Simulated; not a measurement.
Start of a relaxation of (Ga,In)(As,Sb) alloy cell Ga6In2As5Sb3 (zinc blende start), prepared with a machine-learned potential:

```yaml
crystal:
  lattice:
    - [0.00004, 6.03753, 6.03753]
    - [6.03837, -0.00015, 6.03772]
    - [6.03837, 6.03772, -0.00015]
  atoms:
    - { symbol: In, position: [0.00984, 0.98928, 0.98928] }
    - { symbol: Ga, position: [0.98946, 0.00931, 0.51119] }
    - { symbol: Ga, position: [0.98946, 0.51119, 0.00931] }
    - { symbol: Ga, position: [0.99287, 0.49647, 0.49647] }
    - { symbol: Ga, position: [0.51078, 0.99001, 0.99001] }
    - { symbol: Ga, position: [0.49570, 0.99375, 0.51470] }
    - { symbol: Ga, position: [0.49570, 0.51470, 0.99375] }
    - { symbol: In, position: [0.51541, 0.49555, 0.49555] }
    - { symbol: Sb, position: [0.12957, 0.13027, 0.13027] }
    - { symbol: As, position: [0.13142, 0.13140, 0.60810] }
    - { symbol: As, position: [0.13142, 0.60810, 0.13140] }
    - { symbol: Sb, position: [0.11173, 0.62866, 0.62866] }
    - { symbol: Sb, position: [0.60825, 0.13162, 0.13162] }
    - { symbol: As, position: [0.62905, 0.11169, 0.62821] }
    - { symbol: As, position: [0.62905, 0.62821, 0.11169] }
    - { symbol: As, position: [0.63029, 0.62978, 0.62978] }
```

All values below come from PBE (plane waves to 420 eV, PAW). Spin–orbit coupling is left out. Its k-point mesh 4×4×4, Fermi–Dirac width 0.01 eV.

Held fixed: nothing of the cell; free forces relaxed under 0.03 eV/Å.

### Question
What does it relax into, and how much energy is released?

### Answer
The energy falls by 0.031 eV, and the end has space group Cm, which the start had and the run cannot lower.

```yaml
crystal:
  lattice:
    - [0.00266, 6.02587, 6.02587]
    - [6.04407, -0.00732, 6.03585]
    - [6.04407, 6.03585, -0.00732]
  atoms:
    - { symbol: In, position: [0.01008, 0.98986, 0.98986] }
    - { symbol: Ga, position: [0.99092, 0.00842, 0.50922] }
    - { symbol: Ga, position: [0.99092, 0.50922, 0.00842] }
    - { symbol: Ga, position: [0.99534, 0.49675, 0.49675] }
    - { symbol: Ga, position: [0.50924, 0.99093, 0.99093] }
    - { symbol: Ga, position: [0.49723, 0.99488, 0.51150] }
    - { symbol: Ga, position: [0.49723, 0.51150, 0.99488] }
    - { symbol: In, position: [0.51258, 0.49616, 0.49616] }
    - { symbol: Sb, position: [0.12792, 0.12985, 0.12985] }
    - { symbol: As, position: [0.12907, 0.13054, 0.61086] }
    - { symbol: As, position: [0.12907, 0.61086, 0.13054] }
    - { symbol: Sb, position: [0.11193, 0.62994, 0.62994] }
    - { symbol: Sb, position: [0.61277, 0.12912, 0.12912] }
    - { symbol: As, position: [0.62851, 0.11196, 0.63011] }
    - { symbol: As, position: [0.62851, 0.63011, 0.11196] }
    - { symbol: As, position: [0.62868, 0.62992, 0.62992] }
```
